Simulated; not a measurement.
Starting geometry of a relaxation of a model of amorphous Hf₁₈O₃₅F, as a machine-learned potential (CHGNet) left it. It is a model cell: composition and starting density were chosen by hand, and all elements were melted together. Formal charges leave 1 electron over.

```yaml
crystal:
  lattice:
    - [8.87636, 0.00000, 0.00000]
    - [0.00000, 8.87636, 0.00000]
    - [0.00000, 0.00000, 8.87636]
  atoms:
    - { symbol: Hf, position: [0.07474, 0.37957, 0.57585] }
    - { symbol: Hf, position: [0.92859, 0.90767, 0.47536] }
    - { symbol: Hf, position: [0.75400, 0.26295, 0.43780] }
    - { symbol: Hf, position: [0.23663, 0.71662, 0.52695] }
    - { symbol: Hf, position: [0.90309, 0.85396, 0.93361] }
    - { symbol: Hf, position: [0.63949, 0.83016, 0.26949] }
    - { symbol: Hf, position: [0.30905, 0.79703, 0.10343] }
    - { symbol: Hf, position: [0.39625, 0.24322, 0.71550] }
    - { symbol: Hf, position: [0.79795, 0.20029, 0.78888] }
    - { symbol: Hf, position: [0.59455, 0.52796, 0.98834] }
    - { symbol: Hf, position: [0.15118, 0.16092, 0.00623] }
    - { symbol: Hf, position: [0.18448, 0.52302, 0.92269] }
    - { symbol: Hf, position: [0.57727, 0.91892, 0.64023] }
    - { symbol: Hf, position: [0.51055, 0.16880, 0.09129] }
    - { symbol: Hf, position: [0.97730, 0.54876, 0.20542] }
    - { symbol: Hf, position: [0.32192, 0.04777, 0.41219] }
    - { symbol: Hf, position: [0.65505, 0.57422, 0.64250] }
    - { symbol: Hf, position: [0.42701, 0.46032, 0.30130] }
    - { symbol: O, position: [0.81595, 0.05852, 0.35086] }
    - { symbol: O, position: [0.69802, 0.67821, 0.84556] }
    - { symbol: O, position: [0.71540, 0.97972, 0.81110] }
    - { symbol: O, position: [0.27684, 0.13126, 0.20365] }
    - { symbol: O, position: [0.17928, 0.31340, 0.79684] }
    - { symbol: O, position: [0.81123, 0.84155, 0.13422] }
    - { symbol: O, position: [0.76847, 0.52070, 0.13308] }
    - { symbol: O, position: [0.13596, 0.57825, 0.68865] }
    - { symbol: O, position: [0.36604, 0.13958, 0.91679] }
    - { symbol: O, position: [0.94498, 0.39017, 0.37955] }
    - { symbol: O, position: [0.37523, 0.65665, 0.93328] }
    - { symbol: O, position: [0.24985, 0.51061, 0.43308] }
    - { symbol: O, position: [0.07337, 0.36441, 0.06971] }
    - { symbol: O, position: [0.38179, 0.02167, 0.65289] }
    - { symbol: O, position: [0.45213, 0.72192, 0.61227] }
    - { symbol: O, position: [0.14539, 0.94044, 0.51274] }
    - { symbol: O, position: [0.00268, 0.71642, 0.37636] }
    - { symbol: O, position: [0.51808, 0.64773, 0.19894] }
    - { symbol: O, position: [0.93387, 0.17411, 0.59405] }
    - { symbol: O, position: [0.54008, 0.97802, 0.41687] }
    - { symbol: O, position: [0.26511, 0.25029, 0.52134] }
    - { symbol: O, position: [0.95104, 0.09529, 0.91847] }
    - { symbol: O, position: [0.00215, 0.64803, 0.96703] }
    - { symbol: O, position: [0.60803, 0.46965, 0.44600] }
    - { symbol: O, position: [0.66844, 0.27744, 0.96378] }
    - { symbol: O, position: [0.13621, 0.91567, 0.01795] }
    - { symbol: O, position: [0.31744, 0.82147, 0.33242] }
    - { symbol: O, position: [0.62522, 0.18486, 0.62391] }
    - { symbol: O, position: [0.51492, 0.43815, 0.76354] }
    - { symbol: O, position: [0.55047, 0.24751, 0.30024] }
    - { symbol: O, position: [0.83136, 0.42261, 0.66700] }
    - { symbol: O, position: [0.41711, 0.39115, 0.08038] }
    - { symbol: O, position: [0.72613, 0.77755, 0.50672] }
    - { symbol: O, position: [0.20730, 0.59961, 0.15725] }
    - { symbol: O, position: [0.50940, 0.93658, 0.11228] }
    - { symbol: F, position: [0.95033, 0.84028, 0.70032] }
```

The numbers are results of PBE, scalar-relativistic without spin-orbit coupling (plane waves to 420 eV, PAW), not measurements. Sampling: the zone centre alone; Fermi-Dirac width 0.02 eV; collinear spin, started from a total moment of 1 μB (at the end a net moment of 1.0 μB). The cell is held.

Bonds are counted up to Hf-Hf 3.34 Å, Hf-O 2.84 Å, Hf-F 2.55 Å, O-O 1.58 Å, O-F 1.48 Å, F-F 1.37 Å. Two cations that share two anions don't count as bonded, nor two that share one unless they lie closer than Hf-Hf 3.25 Å.

**Question.** What does the relaxation do?

**Answer.** The energy falls by 10 meV/atom in 14 steps, and the largest force component goes from 0.65 to 0.014 eV/Å. Self-consistency was reached. Stress components of up to 2.0 GPa stay. Mean coordination at one set of cut-offs (metal atoms count anions alone where O, N, F or Cl are present): Hf 6.28 to 6.33, O 3.17 to 3.20, F 2.00 to 2.00. A later run seeded with moments kept them.

**Question.** Which 6 atoms move most, and how (Å, apart from the cell's own change and a common shift)?

**Answer.** 
```
atom     dx     dy     dz
----  -----  -----  -----
O24    0.17  -0.36   0.15
O52   -0.19   0.26  -0.13
O41   -0.16  -0.03  -0.18
O40   -0.07   0.11   0.18
O35    0.08  -0.06   0.18
O25   -0.06  -0.15  -0.10
```
